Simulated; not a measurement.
A run: BAs with a change (tensor shear ε_xy = +0.29 %); PBEsol, PAW, 420 eV (no SOC).

Input:

Input:
```yaml
crystal:
  lattice:
    - [0.0069134442, 2.3839462802, 2.3839462802]
    - [2.3839462802, 0.0069134442, 2.3839462802]
    - [2.3908597244, 2.3908597244, 0]
  atoms:
    - { symbol: B, position: [0, 0, 0] }
    - { symbol: As, position: [0.25, 0.25, 0.25] }
basis: { ecutwfc: 420, ecutrho_ratio: 4, xc_grid: 2, fft_grid_basis: typed }
kpoints: { mp_grid: { grid: [12, 12, 12] } }
hamiltonian:
  xc: pbesol
  dispersion: none
  pseudopotentials: { kind: paw }
scf: { occupations: { method: fermi_dirac, width: 0.05 }, convergence: { dr2_threshold: 0.0000000002 } }
relax: { f_tol: 0.005, max_steps: 50 }
output: { forces: true, stress: true }
checkpoint: { write: state.ck, write_every: 1000 }
```

Output (explanatory and most iteration lines left out):

```
Relaxation: its limit of steps is 50 (relax.max_steps)
Pseudopotential: B, paw, valence charge 3
Pseudopotential: As, paw, valence charge 15
Crystal: 2 atoms, lattice volume = 27.097 Å³
Basis set: ecut = 420 eV, 531 PW (Γ), exchange–correlation on 48×48×48 points (8 copies of the dense FFT grid, shifted against one another)
Bands: 13, of which v1, the nominal top of the filled ones, is band 9 counted from 1 (8 counted from 0)
Symmetry: 4 space group operations
Space group: Imm2 (ITA 44), of the structure as read, at distance tolerance 3.0e-5 Å
k-points: 280 of 1728 (time reversal used)
Functional: x = pbesol(κ = 0.804, μ = 0.12345679012345678), c = pbesol(β = 0.046)
SCF iter   1: F=—  HF=-4965.770080 eV  |F-HF|=—  |Δ(HF+E_count)|=         —  Δρ=4.78e-3  dr2=8.51e-3  ethr=1.77e-3  ⟨swp⟩=5.4  Hψ=20827  notcnv=0
SCF iter   2: F=—  HF=-4965.767357 eV  |F-HF|=—  |Δ(HF+E_count)|=   2.72e-3  Δρ=1.01e-3  dr2=3.30e-4  ethr=4.73e-5  ⟨swp⟩=2.1  Hψ=7161  notcnv=0
SCF 1 converged in 7 iterations: F = -4965.767279 eV  dr2 = 2.28e-12
relax step   1: F+E_penalty+E_count = -4965.76727868 eV  Δ(F+E_penalty+E_count) = +0.000e0 eV  max|allowed force component| = 4.315e-2 eV/Å  Δτ_max = 0.0000 Å  (7 SCF iters, accepted)
Crystal: 2 atoms, lattice volume = 27.097 Å³
SCF iter   1: F=—  HF=-4965.767328 eV  |F-HF|=—  |Δ(HF+E_count)|=         —  Δρ=1.06e-4  dr2=1.82e-6  ethr=9.70e-9  ⟨swp⟩=1.9  Hψ=14505  notcnv=0
SCF iter   2: F=—  HF=-4965.767328 eV  |F-HF|=—  |Δ(HF+E_count)|=   9.37e-7  Δρ=4.60e-5  dr2=2.67e-7  ethr=9.70e-9  ⟨swp⟩=1.0  Hψ=3652  notcnv=0
SCF 2 converged in 4 iterations: F = -4965.767328 eV  dr2 = 3.55e-11
relax step   2: F+E_penalty+E_count = -4965.76732847 eV  Δ(F+E_penalty+E_count) = -4.979e-5 eV  max|allowed force component| = 1.458e-2 eV/Å  Δτ_max = 0.0009 Å  (4 SCF iters, accepted)
Crystal: 2 atoms, lattice volume = 27.097 Å³
SCF iter   1: F=—  HF=-4965.767334 eV  |F-HF|=—  |Δ(HF+E_count)|=         —  Δρ=5.43e-5  dr2=4.76e-7  ethr=2.63e-8  ⟨swp⟩=2.1  Hψ=9265  notcnv=0
SCF iter   2: F=—  HF=-4965.767335 eV  |F-HF|=—  |Δ(HF+E_count)|=   1.35e-6  Δρ=2.35e-5  dr2=6.93e-8  ethr=2.64e-9  ⟨swp⟩=1.0  Hψ=5880  notcnv=0
SCF 3 converged in 4 iterations: F = -4965.767335 eV  dr2 = 4.85e-12
relax step   3: F+E_penalty+E_count = -4965.76733489 eV  Δ(F+E_penalty+E_count) = -6.421e-6 eV  max|allowed force component| = 8.261e-7 eV/Å  Δτ_max = 0.0004 Å  (4 SCF iters, accepted)
SCF converged after 4 iterations
Free energy (F): -4965.767335 eV
Internal energy: -4965.767335 eV  (E = F + TS)
E sigma→0 (E₀):  -4965.767335 eV
Entropy (-TS):   -0.000000 eV (-0.000 meV/atom)
Fermi energy:    11.651960 eV
--- Forces (eV/Å), atoms counted from 1 ---
  atom   1  B      0.00000000    -0.00000000     0.00000065
  atom   2  As     0.00000000    -0.00000000    -0.00000100
--- Stress (GPa, compression-positive) ---
        0.004410      -0.870098       0.000000
       -0.870098       0.004410       0.000000
        0.000000       0.000000      -0.001968
  P = ⅓ Tr σ = 0.0023 GPa (0.023 kbar)
--- Relaxed structure (3 steps of the walk, 3 accepted, 0 SCFs on fresh bases) ---
  atoms:
    - { symbol: B, position: [0.0002732182928639308, 0.0002732182928639308, -0.00027321829286393074] }
    - { symbol: As, position: [0.24972678170713608, 0.24972678170713608, 0.250273218292864] }
```

The cells carry an imposed strain or load. No phonon test of stability was made. The cell was made from BAs in the zinc blende structure (space group F-43m, No. 216) by this change: tensor shear ε_xy = +0.29 %.
